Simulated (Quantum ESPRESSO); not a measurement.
A self-consistent single point of TiPbO3 (P4mm, 5 atoms in the cell) with Quantum ESPRESSO.

Level of theory: LDA (PW92), PseudoDojo standard norm-conserving (LDA) pseudopotentials (plane waves; Quantum ESPRESSO).

```
TiPbO3
1.0
    3.89701     0.00000     0.00000
    0.00000     3.89701     0.00000
    0.00000     0.00000     4.30518
Ti Pb O
1 1 3
Direct
  0.50000   0.50000   0.58251
  0.00000   0.00000   0.12359
  0.00000   0.50000   0.49416
  0.50000   0.00000   0.49416
  0.50000   0.50000   0.99578
```

Reference input (self-consistent single point, DFT, LDA (PZ), plane waves, GBRV 1.5 ultrasoft (LDA) pseudopotentials): ecutwfc = 50 Ry; ecutrho = 400 Ry; occupations = fixed; potentials = {Ti: ti_lda_v1.4.uspp.F.UPF, Pb: pb_lda_v1.uspp.F.UPF, O: o_lda_v1.2.uspp.F.UPF}; K_POINTS = automatic 9 9 8 1 1 1; nbnd = 26; conv_thr = 1e-09 Ry; mixing_beta = 0.7. This run's input differs from it in these lines:

```diff
@@ -12,4 +12,3 @@
  ntyp = 3,
- ecutwfc = 50,
- ecutrho = 400,
+ ecutwfc = 85,
  occupations = 'fixed',
@@ -22,5 +21,5 @@
 ATOMIC_SPECIES
-Ti    47.8670  ti_lda_v1.4.uspp.F.UPF
-Pb   207.2000  pb_lda_v1.uspp.F.UPF
-O     15.9990  o_lda_v1.2.uspp.F.UPF
+Ti    47.8670  Ti.upf
+Pb   207.2000  Pb.upf
+O     15.9990  O.upf
 CELL_PARAMETERS {angstrom}
```

Output, abridged:

```
     Self-consistent Calculation

     iteration #  1     ecut=    85.00 Ry     beta= 0.70

     total energy              =    -357.59787625 Ry
     estimated scf accuracy    <       1.90105046 Ry

     iteration #  2     ecut=    85.00 Ry     beta= 0.70

     total energy              =    -354.82330085 Ry
     estimated scf accuracy    <      26.30583474 Ry

     iteration #  3     ecut=    85.00 Ry     beta= 0.70

     total energy              =    -358.62738492 Ry
     estimated scf accuracy    <       0.66998659 Ry

   [... 10 blocks of this kind left out ...]

     iteration # 14     ecut=    85.00 Ry     beta= 0.70

     total energy              =    -358.65340152 Ry
     estimated scf accuracy    <          4.2E-09 Ry

     iteration # 15     ecut=    85.00 Ry     beta= 0.70
     End of self-consistent calculation

     highest occupied, lowest unoccupied level (ev):     9.5863   11.4914

!    total energy              =    -358.65340152 Ry
     estimated scf accuracy    <          1.7E-11 Ry

     convergence has been achieved in  15 iterations

     Forces acting on atoms (cartesian axes, Ry/au):

     atom    1 type  1   force =     0.00000000    0.00000000    0.01220527
     atom    2 type  2   force =     0.00000000    0.00000000    0.01136571
     atom    3 type  3   force =     0.00000000    0.00000000    0.00049642
     atom    4 type  3   force =     0.00000000    0.00000000    0.00049642
     atom    5 type  3   force =     0.00000000    0.00000000   -0.02456381

     Total force =     0.029699     Total SCF correction =     0.000009

          total   stress  (Ry/bohr**3)                   (kbar)     P=      -93.95
  -0.00064979   0.00000000   0.00000000          -95.59        0.00        0.00
   0.00000000  -0.00064979   0.00000000            0.00      -95.59        0.00
   0.00000000   0.00000000  -0.00061633            0.00        0.00      -90.67

   JOB DONE.
```

The run converged in 15 iterations. Against the reference run the pressure goes from -9.26 to -9.39 GPa, the largest force goes from 0.555 to 0.632 eV/Å and the gap on the mesh goes from 1.887 to 1.905 eV. The full log also holds: “c_bands:  1 eigenvalues not converged”.

The starting cell comes from a database of computed structures (which also holds hypothetical and non-ambient phases and stackings), without a prior relaxation at this level. Its lattice was rescaled by a random factor within 2.5 % of one. Spin-orbit coupling is off. With a pressure of about -9 GPa the cell is away from its equilibrium volume at this level. The shifted mesh does not hold Γ, so a gap read on it misses any band edge there.

Cost on one core of a shared machine: roughly 3 min.
